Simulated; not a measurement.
Data:

```
CELL_PARAMETERS angstrom
     -1.89942     1.89942     4.85034
      1.89942    -1.89942     4.85034
      1.89942     1.89942    -4.85034
ATOMIC_POSITIONS crystal
  Ti 0.00000 0.00000 0.00000
  Ti 0.75000 0.25000 0.50000
  O  0.95645 0.45645 0.50000
  O  0.20645 0.20645 0.00000
  O  0.79355 0.79355 0.00000
  O  0.54355 0.04355 0.50000
```

Computed with PBE, rigid bands (plane waves, PAW, scalar-relativistic). Condition of this run: functional PBE, cell relaxed with it. Geometry: cell and atoms relaxed with PBE.

Predict the hole conductivity mass (n e² τ/σ) at 300 K, by direction if it differs.

2.3 (x), 2.3 (y), 1.21 (z) mₑ.

Predict the electron conductivity mass (n e² τ/σ) at 300 K, by direction if it differs.

0.45 (x), 0.45 (y), 4.5 (z) mₑ.

And the band gap?

2.12 eV at this level; semilocal functionals usually fall short of the measured gap.

Rigid bands, one relaxation time for all states, no polarons. Spin-orbit coupling is left out; where it splits the top of the valence band it changes the hole mass and lowers the gap by about a third of the splitting.

TiO2 (I4_1/amd) is not the form stable at room temperature and pressure; it is a metastable, high-pressure, high- or low-temperature or hypothetical form.
